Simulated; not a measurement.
Surface energy of the (311) surface of germanium in its 1x1 cell, relaxed from an ideal cut (the real face may reconstruct), outermost plane spacing 0.43 Å in the ideal cut (one of several cuts of this face), worked from total energies, which count from the potentials' own zero.

All values below come from RPBE, at the PBE geometry (plane waves to 420 eV, PAW).

Set-up: 14 atoms, 10.9 Å thick at the start; mesh 7x4x1; 0.025 eV smearing; dipole correction on; single point; on the structure that PBE left under its start's symmetry; no spin (no spin-polarised run to compare, though such a face may carry moments), no spin-orbit, no U. The slab shows no gap over 0.04 eV on its mesh.

```csv
quantity,value
"slab, Ge14",-60206.6505 eV
"bulk cell, Ge2, on the slab's in-plane mesh",-8601.4165 eV
area of one face,27.509 Å²
```

Q: What surface energy follows, as the mean over the slab's two faces?

A: the slab holds N = 7 bulk cells, so E(slab) − N·E(bulk) = 3.265 eV. Divided by 2A = 55.02 Å² this is 59.3 meV/Å², and with 1 eV/Å² = 16.02 J/m², γ = 0.95 J/m².
